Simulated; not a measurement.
**Pb, pressure series**

Take Pb in the fcc (Cu type) structure (space group Fm-3m, No. 225) as the base.

```yaml
crystal:
  lattice:
    - [0.00000, 2.51696, 2.51696]
    - [2.51696, 0.00000, 2.51696]
    - [2.51696, 2.51696, 0.00000]
  atoms:
    - { symbol: Pb, position: [0.00000, 0.00000, 0.00000] }
```

Cell and atoms are relaxed at each pressure.

Calculations: PBE, scalar-relativistic without spin-orbit coupling.

Notes on the quantities. enthalpy: H = E + PV relative to the base's energy.

```csv
case,enthalpy,density
base,–,10.79 g/cm³
pressure −2 GPa,-0.41 eV/atom,10.18 g/cm³
pressure −1 GPa,-0.20 eV/atom,___
pressure 0.9 GPa,+0.18 eV/atom,11.02 g/cm³
pressure 2.1 GPa,+0.41 eV/atom,11.29 g/cm³
pressure 4.5 GPa,+0.85 eV/atom,11.79 g/cm³
pressure 9 GPa,+1.65 eV/atom,___
pressure 15 GPa,+2.64 eV/atom,___
pressure 22.5 GPa,+3.80 eV/atom,14.28 g/cm³
pressure 30 GPa,+4.90 eV/atom,___
```

Question: Some entries are withheld; estimate them.

Answer: 
- pressure −1 GPa, density: 10.51 g/cm³
- pressure 9 GPa, density: 12.56 g/cm³
- pressure 15 GPa, density: 13.41 g/cm³
- pressure 30 GPa, density: 15.03 g/cm³

Load acts through the strain it causes; cell and atoms are relaxed under it. Whether these cells are dynamically stable was not tested. Measured, Pb leaves this structure (for hcp) near 14 GPa (room temperature; as listed in arXiv:1906.07825).
